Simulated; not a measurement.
```xyz
21
Lattice="5.4722 0.0000 0.0000 -2.7361 4.7390 0.0000 0.0000 0.0000 31.7200" Properties=species:S:1:pos:R:3 pbc="T T T"
S     -0.9120     4.7390     9.5464
S      1.8241     3.1594     9.5464
S     -0.9120     1.5797     9.5464
W      0.9120     1.5797    11.1071
W      0.9120     4.7390    11.1071
W     -1.8241     3.1594    11.1071
S     -0.9120     4.7390    12.7816
S      1.8241     3.1594    12.7816
S     -0.9120     1.5797    12.7816
Zr     0.9120     1.5797    14.5964
Zr     0.9120     4.7390    14.5964
Zr    -1.8241     3.1594    14.5964
Zr    -0.9120     4.7390    17.1621
Zr     1.8241     3.1594    17.1621
Zr    -0.9120     1.5797    17.1621
Zr     0.9120     1.5797    19.7914
Zr     0.9120     4.7390    19.7914
Zr    -1.8241     3.1594    19.7914
Zr    -0.9120     4.7390    22.2449
Zr     1.8241     3.1594    22.2449
Zr    -0.9120     1.5797    22.2449
```

The numbers are results of PBE+D3(BJ) (plane waves to 420 eV, PAW), not measurements. No spin–orbit coupling; with elements this heavy it can move edges by tenths of an eV. Its k-point mesh 9×9×1, Fermi–Dirac width 0.05 eV. A dipole correction is on.

### Question
Name the layers and their stacking, and give its binding and band alignment.

### Answer
Zr-slab (√3×√3) on WS2 (√3×√3), started at parallel, no shift (WS2 trigonal-prismatic (1H); layers strained to one cell); the local minimum reached from a spacing of 2.9 Å, and another start can end elsewhere.
| Quantity | Result |
|---|---|
| step of the vacuum level across the stack (top less bottom) | -0.13 eV |
| in-plane strain of Zr-slab against the same thin slab relaxed alone | +0.3 % |
| interaction energy of the frozen layers | -184.8 meV/Å² |
| interaction energy without the D3 term at this geometry | -106.3 meV/Å² |
| work functions of the lower and upper faces | 4.36 and 4.23 eV |
| estimate of the barrier from a rigid shift of the sheet's edges | withheld, since binding this strong or this close can mix the sheet's bands with the metal's |
| work function of the free Zr-slab face | 4.24 eV |
| electron barrier by the Schottky–Mott rule, from the layers frozen as in the stack | 0.42 eV |
